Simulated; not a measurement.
One base run on N2 (P1, 8 atoms in the cell) and variants with one or two settings moved

```xyz
8
Lattice="5.5605 0.0000 0.0000 0.0000 5.5605 0.0000 0.0000 0.0000 5.5605" Properties=species:S:1:pos:R:3 pbc="T T T"
N      0.2866     0.3693     0.3476
N      5.2782     5.2608     5.3844
N      2.6033     5.2226     3.0645
N      3.0040     0.2195     2.3212
N      3.1189     2.5936     5.1880
N      2.3906     3.0276     0.4403
N      5.2274     3.1288     2.4130
N      0.3332     2.4199     3.0830
```

Base run A: HSE06, PAW files made with PBE, self-consistent single point.

Its settings: basis.ecutwfc = 420 eV; kpoints.mp_grid.grid = 3 3 3; hamiltonian.xc = hse06; hamiltonian.pseudopotentials = {kind: paw} (the program's default PAW files); scf.occupations.method = gaussian; scf.occupations.width = 0.02 eV.

The starting cell comes from a database of computed structures (which also holds hypothetical and non-ambient phases and stackings), without a prior relaxation at this level. Its atoms were displaced at random from the sites of space group no. 205. In the base run, forces exceed 1 eV/Å. The program's pressure includes its estimate of the finite-basis (Pulay) stress.

ΔF is the free energy per atom less that of run A. A dash stands where there is no value to compare (another energy zero or no entropy term, no result, no spin, no clean gap, or a mesh too coarse for one). Absolute energies have different zeros for different potentials, functionals, Hubbard and dispersion terms and are not compared across them.

Runs C sample the zone with one or two k-points, far too few for so small a cell.

```json
[
 {"run": "A", "change": "base", "ΔF (meV/atom)": "0.00", "pressure (GPa)": "2.55", "largest force (eV/Å)": "16.459", "gap on the mesh (eV)": "8.828", "k-points": "14"},
 {"run": "B", "change": "hamiltonian.xc: hse06 → pbe0 [PBE0]", "ΔF (meV/atom)": "–", "pressure (GPa)": "2.52", "largest force (eV/Å)": "16.426", "gap on the mesh (eV)": "9.630", "k-points": "14"},
 {"run": "C", "change": "kpoints.mp_grid.grid: 3 3 3 → 1 1 1", "ΔF (meV/atom)": "8.1", "pressure (GPa)": "2.78", "largest force (eV/Å)": "16.425", "gap on the mesh (eV)": "8.868", "k-points": "1"},
 {"run": "D", "change": "kpoints.mp_grid.grid: 3 3 3 → 2 2 2", "ΔF (meV/atom)": "-0.02", "pressure (GPa)": "2.55", "largest force (eV/Å)": "16.459", "gap on the mesh (eV)": "8.826", "k-points": "8"},
 {"run": "E", "change": "kpoints.mp_grid.shift: default → 0 0 0.5", "ΔF (meV/atom)": "0.06", "pressure (GPa)": "2.55", "largest force (eV/Å)": "16.459", "gap on the mesh (eV)": "8.918", "k-points": "14"},
 {"run": "F", "change": "scf.convergence.dr2_threshold: default (1e-07 eV) → 1e-06 eV", "ΔF (meV/atom)": "0.00", "pressure (GPa)": "2.55", "largest force (eV/Å)": "16.459", "gap on the mesh (eV)": "8.828", "k-points": "14"},
 {"run": "G", "change": "scf.mixing.preconditioner: default (the program chose none) → kerker; scf.mixing.q_tf: default → 0.2", "ΔF (meV/atom)": "0.00", "pressure (GPa)": "2.55", "largest force (eV/Å)": "16.459", "gap on the mesh (eV)": "8.828", "k-points": "14"},
 {"run": "H", "change": "scf.mixing.algorithm: default (the program chose MSR1) → broyden; scf.mixing.ndim: default → 4", "ΔF (meV/atom)": "0.00", "pressure (GPa)": "2.55", "largest force (eV/Å)": "16.459", "gap on the mesh (eV)": "8.828", "k-points": "14"}
]
```

Run C against A: The free energy goes up by 8.1 meV/atom, the pressure goes from 2.55 to 2.78 GPa, the largest force goes from 16.459 to 16.43 eV/Å and the gap on the mesh goes from 8.828 to 8.868 eV.

Run B against A: The pressure hardly changes (2.55 to 2.52 GPa), the largest force goes from 16.459 to 16.43 eV/Å and the gap on the mesh goes from 8.828 to 9.630 eV.

Run E against A: The free energy is nearly the same (within 1 meV/atom), the pressure stays at 2.55 GPa, the largest force stays at 16.459 eV/Å and the gap on the mesh goes from 8.828 to 8.918 eV.

Left out of this page: 1 run of the series held back from this collection.

Keys are those of the program.
